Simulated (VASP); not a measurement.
**NaF: energy against strain**

NaF (rock salt, Fm-3m, 12.407 Å³/atom and stress up to 0.12 GPa in the unstrained cell, whose lattice constant was set and not relaxed, so the minimum lies off zero strain; cube axes along x, y and z) under a strain ε along a cube axis (axis z), the other axes held. PBEsol in VASP (plane waves, PAW), 600 eV, 12×12×12 Γ-centred mesh, Gaussian smearing 0.05 eV; ions are relaxed, or left where forces stay under 0.02 eV/Å, within the symmetry of each cell.

Here s stands for strain and y for E less E0.

```
strain (%)  E less E0 (meV/atom)
----------  --------------------
-1.50                       1.22
-1.00                       0.60
-0.50                       0.19
0.00                        0.00
0.50                        0.02
1.00                        0.23
1.50                        0.60
3.00                           ?
```

Task: Using a parabola, estimate the missing y at s = 3.00 from the other rows, showing the fit.

Result: Least squares gives y = 0.005 - 0.1979·s + 0.4033·s². Residuals (row less fit): 0.011, -0.006, -0.015, -0.005, 0.013, 0.020, -0.016; standard error 0.017 (degrees of freedom: 4). Twice the quadratic coefficient over the volume, 2 × 0.4033 meV × 10⁴ × 0.1602 / 12.407 Å³, is the elastic constant C11 = 104 ± 2 GPa (± standard error of the fit, which holds the terms cut off). At the withheld row, y = 0.005 - 0.1979 × 3.0 + 0.4033 × 3.0² = 3.041 meV/atom. The calculation gives 2.69 meV/atom, 0.351 meV/atom below the prediction (13.0 % of the range of y in the table). The row lies outside the fitted rows, so this is an extrapolation. From the scatter of the fitted rows alone, a prediction at this place has a standard error of 0.066 meV/atom, so the miss is 5.3 times that.

A polynomial of degree 3 through the 12 other runs of the series gives 2.66 there, so most of the miss is curvature that the fit leaves out. Rows are the converged runs of the series near zero and its far end, less any whose ions stayed unrelaxed beside relaxed ones; series whose fitted rows scatter by over a few per cent of the range, as at a crossing or softening among them, aren't shown in this form. Most that stay on the fit to the last digits aren't either.
